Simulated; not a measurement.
Base system: SiC (space group P6_3mc, No. 186; a = 3.095 Å, c = 15.186 Å). Axes: x lies along a and z along c of the hexagonal cell.

Structures relaxed with Kohn–Sham DFT with the PBE functional, run with PAW and 420 eV plane waves, no SOC, earlier PAW set.

Base:

Simulated powder pattern, Cu Kα1, λ = 1.54056 Å (kinematic, ideal powder, no thermal factors, no anomalous dispersion; the 8 strongest lines at most, above 2 %, up to 2θ = 90°):

```json
[
 {"2θ (°)": "33.93", "I/Imax (%)": "56", "hkl": "(101)"},
 {"2θ (°)": "35.44", "I/Imax (%)": "67", "hkl": "(006)"},
 {"2θ (°)": "35.49", "I/Imax (%)": "100", "hkl": "(102)"},
 {"2θ (°)": "37.95", "I/Imax (%)": "60", "hkl": "(103)"},
 {"2θ (°)": "59.63", "I/Imax (%)": "31", "hkl": "(108)"},
 {"2θ (°)": "59.70", "I/Imax (%)": "62", "hkl": "(110)"},
 {"2θ (°)": "65.29", "I/Imax (%)": "28", "hkl": "(109)"},
 {"2θ (°)": "71.38", "I/Imax (%)": "47", "hkl": "(116)"}
]
```

One thing is altered: biaxial strain +1.91 %, plane normal [001], relaxed out of plane (Cartesian); in-plane vectors clamped, the third vector and the atoms free.

After the change:

Simulated powder pattern, Cu Kα1, λ = 1.54056 Å (kinematic, ideal powder, no thermal factors, no anomalous dispersion; the 8 strongest lines at most, above 2 %, up to 2θ = 90°):

```csv
2θ (°),d (Å),I/Imax (%),hkl
33.30,2.688,56,(101)
34.89,2.569,100,(102)
35.57,2.522,64,(006)
37.41,2.402,59,(103)
58.47,1.577,63,(110)
59.38,1.555,30,(108)
65.09,1.432,27,(109)
70.35,1.337,47,(116)
```

The indices refer to the base's conventional cell; one index is shown for lines that coincide.

No phonon test of stability was made.
